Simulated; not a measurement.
Results of PBE (plane waves, PAW) for CsCl-type SrO (model structure).

Settings: plane-wave cutoff 500 eV, 14×14×14 k mesh, Fermi–Dirac smearing 0.05 eV, scalar-relativistic PAW data made under PBE.

Cell (relaxed at this level):

```cif
data_OSr
_chemical_formula_sum 'Sr1 O1'
_space_group_name_H-M_alt 'P 1'
_space_group_IT_number 1
_cell_length_a 3.13351
_cell_length_b 3.13351
_cell_length_c 3.13351
_cell_angle_alpha 90.000
_cell_angle_beta 90.000
_cell_angle_gamma 90.000
loop_
_space_group_symop_operation_xyz
  'x, y, z'
loop_
_atom_site_label
_atom_site_type_symbol
_atom_site_fract_x
_atom_site_fract_y
_atom_site_fract_z
_atom_site_occupancy
Sr1 Sr 0.00000 0.00000 0.00000 1
O1 O 0.50000 0.50000 0.50000 1
```

Predict the band gap.


band gap: 2.80 eV (on the SCF k mesh)

Note: the relaxation could raise the start's symmetry but not lower it, so the cell can be a saddle point.

Spin–orbit coupling is not included.

Computing time: very roughly 40 core-seconds.

A model structure was made by putting elements into a prototype or built by hand; it is no filed structure, need not be a known phase, and can be a saddle point held by its symmetry.
